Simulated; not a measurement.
Subject: the energy of the reaction as written. Reaction: 2/3 cell B → cell A. A negative value means that the right-hand side lies lower.

Cell A: a slab of HfO2 (P4₂/nmc) cut along (101), 24 atoms, rectangular cell of 3.60 × 6.38 Å (23.0 Å²), symmetry P2₁/m within 0.02 Å, 10.5 Å thick under 16 Å of vacuum, in-plane vectors held at the crystal's; planes from bottom to top: (O2 | Hf2 | O2) × 4; all atoms within 0.5 Å of the crystal's sites, in a cell too small to show a reconstruction; spin state with PBE: run without spin, k-point mesh 6×4×1.
```xyz
24
Lattice="3.6048 0.0000 0.0000 0.0000 6.3806 0.0000 0.0000 0.0000 26.7243" Properties=species:S:1:pos:R:3 pbc="T T T"
Hf     1.8024     3.6063     8.9045
Hf     0.0000     0.2807     9.0534
O      1.8024     5.4961     8.0981
O      1.8024     1.2025     9.5797
O      0.0000     4.8187     9.8865
O      0.0000     2.7049     8.2869
Hf     1.8024     1.4935    11.8308
Hf     0.0000     4.5997    11.9436
O      1.8024     3.3696    10.9950
O      1.8024     5.4986    12.4816
O      0.0000     2.7244    12.7812
O      0.0000     0.6075    11.2574
Hf     1.8024     5.7846    14.7807
Hf     0.0000     2.5102    14.8935
O      1.8024     1.2793    13.9431
O      1.8024     3.3962    15.4669
O      0.0000     0.6342    15.7293
O      0.0000     4.8857    14.2427
Hf     1.8024     3.7230    17.6709
Hf     0.0000     0.3974    17.8198
O      1.8024     5.5656    16.8378
O      1.8024     1.2989    18.4374
O      0.0000     4.8882    18.6262
O      0.0000     2.8012    17.1446
```

Cell B: a slab of HfO2 (P2₁/c) cut along (1 1 -1), 36 atoms, oblique cell of 7.34 × 6.78 Å (44.6 Å²), symmetry P-1 within 0.02 Å, 8.9 Å thick under 16 Å of vacuum, in-plane vectors held at the crystal's; planes from bottom to top: O | Hf4O4 | O3 | Hf4O8 | O3 | Hf4O4 | O; all atoms within 0.5 Å of the crystal's sites, in a cell too small to show a reconstruction; spin state with PBE: run without spin, k-point mesh 4×4×1.
```yaml
crystal:
  lattice:
    - [7.33570, 0.00000, 0.00000]
    - [2.99996, 6.08456, 0.00000]
    - [0.00000, 0.00000, 24.85100]
  atoms:
    - { symbol: Hf, position: [0.61420, 0.17166, 0.35870] }
    - { symbol: Hf, position: [0.61564, 0.63098, 0.37906] }
    - { symbol: Hf, position: [0.16784, 0.12143, 0.38054] }
    - { symbol: Hf, position: [0.05821, 0.68290, 0.36906] }
    - { symbol: O, position: [0.46987, 0.99913, 0.40916] }
    - { symbol: O, position: [0.76166, 0.80076, 0.34036] }
    - { symbol: O, position: [0.94643, 0.44417, 0.40087] }
    - { symbol: O, position: [0.27210, 0.33575, 0.34422] }
    - { symbol: O, position: [0.63138, 0.42121, 0.32168] }
    - { symbol: O, position: [0.59161, 0.36015, 0.42265] }
    - { symbol: O, position: [0.30129, 0.77246, 0.36632] }
    - { symbol: O, position: [0.93701, 0.03667, 0.36085] }
    - { symbol: Hf, position: [0.98604, 0.46213, 0.48543] }
    - { symbol: Hf, position: [0.99269, 0.93902, 0.51457] }
    - { symbol: Hf, position: [0.53354, 0.42242, 0.50470] }
    - { symbol: Hf, position: [0.44519, 0.97872, 0.49530] }
    - { symbol: O, position: [0.85307, 0.30054, 0.53602] }
    - { symbol: O, position: [0.12566, 0.10061, 0.46398] }
    - { symbol: O, position: [0.32413, 0.74883, 0.52662] }
    - { symbol: O, position: [0.65460, 0.65232, 0.47338] }
    - { symbol: O, position: [0.02426, 0.73183, 0.44910] }
    - { symbol: O, position: [0.95447, 0.66932, 0.55090] }
    - { symbol: O, position: [0.68162, 0.06170, 0.50654] }
    - { symbol: O, position: [0.29711, 0.33945, 0.49346] }
    - { symbol: Hf, position: [0.36309, 0.77017, 0.62094] }
    - { symbol: Hf, position: [0.36453, 0.22949, 0.64130] }
    - { symbol: Hf, position: [0.92052, 0.71825, 0.63094] }
    - { symbol: Hf, position: [0.81089, 0.27972, 0.61946] }
    - { symbol: O, position: [0.21707, 0.60039, 0.65964] }
    - { symbol: O, position: [0.50887, 0.40202, 0.59084] }
    - { symbol: O, position: [0.70664, 0.06540, 0.65578] }
    - { symbol: O, position: [0.03231, 0.95697, 0.59913] }
    - { symbol: O, position: [0.38712, 0.04100, 0.57735] }
    - { symbol: O, position: [0.34736, 0.97993, 0.67832] }
    - { symbol: O, position: [0.04172, 0.36447, 0.63915] }
    - { symbol: O, position: [0.67745, 0.62869, 0.63368] }
```

All numbers come from an electronic-structure code, plane waves with PAW, its PAW set soft_1, cutoff 420 eV, 500 eV for r2SCAN. The structures are at rest with PBE, within the held lattices; other levels are single points on them. HSE06 runs on coarser k-point meshes, mended by the PBE difference between the two meshes. Neutral cells; Fermi-Dirac smearing of at most 0.05 eV in the solids, energies taken to zero width. The lattices are those relaxed with PBE, so at other levels the solids can be strained, which adds to the spread. Larger cells are relaxed from a start prepared with the learned potential CHGNet, on a coarser mesh till forces fall under 0.03 eV/Å, which some starts already meet. A dispersion term (D3(BJ), or D4 for r2SCAN) was computed beside these levels and is taken off wherever the name lacks it. Space groups of crystals are read within 0.01 Å. No zero-point or thermal terms. No structure search was made; lower ones may exist. The runs are scalar-relativistic, without spin-orbit coupling. Values are for these cell sizes. The cells' k-point meshes differ in density, so the last digit is unsettled.

Q: What is the computed value (r2SCAN)?

A: 0.38 eV, for 2/3 cell B → cell A.

Q: What do the other levels give, and how wide is the spread?

A: 
```csv
Functional,value (eV),less r2SCAN
PBE,0.72,0.34
HSE06,0.53,0.15
```

The levels shown span 0.34 eV, from r2SCAN (0.38) to PBE (0.72).
